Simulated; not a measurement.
We consider cubic perovskite KMgF3, described by r²SCAN (PAW).

Numerical settings: plane-wave cutoff 600 eV, 6×6×6 k mesh, finite displacements, scalar-relativistic PAW data made under PBE.

Computed at the level's own relaxed cell.

Harmonic phonon frequencies (cm⁻¹; i marks an imaginary mode; at Γ without the LO shift):

| q point | frequencies |
|---|---|
| Γ | 0 0 0 159 159 159 196 196 196 294 294 294 474 474 474 |

Note: no mode at Γ is imaginary, so the structure is stable against small atomic displacements that repeat in every five-atom cell. Octahedral tilts that need a larger cell were not tested.
